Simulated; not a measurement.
## What Zn interstitial (started 1.98 Å from the nearest host atom), symmetric start does to ZnO

The parent structure is a 16-atom supercell of ZnO in the wurtzite structure (space group P6_3mc, No. 186; a = 3.235 Å, c = 5.211 Å) at its relaxed geometry.

The change: a neutral Zn interstitial (started 1.98 Å from the nearest host atom), symmetric start, atoms relaxed at fixed cell.

Calculations: r2SCAN (PAW; 500 eV plane waves; spin-orbit coupling left out), earlier PAW set. k-mesh 6×6×6 (Γ-centred); smearing 0.01 eV (Fermi–Dirac).

The pressure goes from zero to 15.8 GPa and the largest displacement of a host atom from its site in the perfect cell amounts to 0.14 Å. The final site of the added atom amounts to 3 O at 2.07 Å (trigonal pyramidal).

Final structure:

```xyz
17
Lattice="6.4705 0.0000 0.0000 -3.2352 5.6036 0.0000 3.2352 5.6036 5.2113" Properties=species:S:1:pos:R:3 pbc="T T T"
Zn     1.6176     0.8129    -0.0541
Zn    -0.1048     3.7962    -0.0541
Zn     4.8529     0.9339     0.0073
Zn     3.3401     3.7962    -0.0541
Zn     3.2069     7.4551     2.7405
Zn     4.8529     4.6697     2.6008
Zn     0.0283     7.4551     2.7405
Zn     1.6176     4.7024     2.7405
O      4.8529     6.4666     3.2712
O      6.4090     3.7712     3.2712
O      1.6176     6.5375     3.2308
O      3.2967     3.7712     3.2712
O     -0.0231     1.8546     0.5352
O     -1.6176     4.6697     0.6890
O      3.2583     1.8546     0.5352
O      1.6176     4.6963     0.5352
Zn     1.6176     2.8018     1.3615
```

In so small a cell the defect repeats every few ångströms: this is an ordered compound, not a dilute defect. The defect started on the symmetric site and kept its symmetry, so it may sit on a saddle. Seeded moments were not kept for Zn interstitial (started 1.98 Å from the nearest host atom). The defect cell is spin-polarised and ends with 0.0 μB.
